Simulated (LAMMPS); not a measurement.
Size series of Si (diamond structure), shape sphere, heated in steps. The energies below are at 0 K, for the spheres as cut from the crystal, before heating lets their surfaces rearrange.

Level of theory: classical MD, pair style sw, file Si.sw, run in LAMMPS.

```csv
atoms,energy above bulk (eV/atom)
87,0.947
175,0.719
1683,0.374
```

Q: Fit a straight line, y = a + b x^(-1/3), to these rows (x is the first column, y the second) and predict the run at x = 705.

A: Least squares gives a = 0.030619 and b = 3.988. At x = 705 the fit predicts 0.479 eV/atom. The run itself gave 0.461 eV/atom, so the fit is 3.8 % high.

Caution (2 of the 4 runs): the potential energy dips on heating as the particle rearranges, so no melting point is read from it.
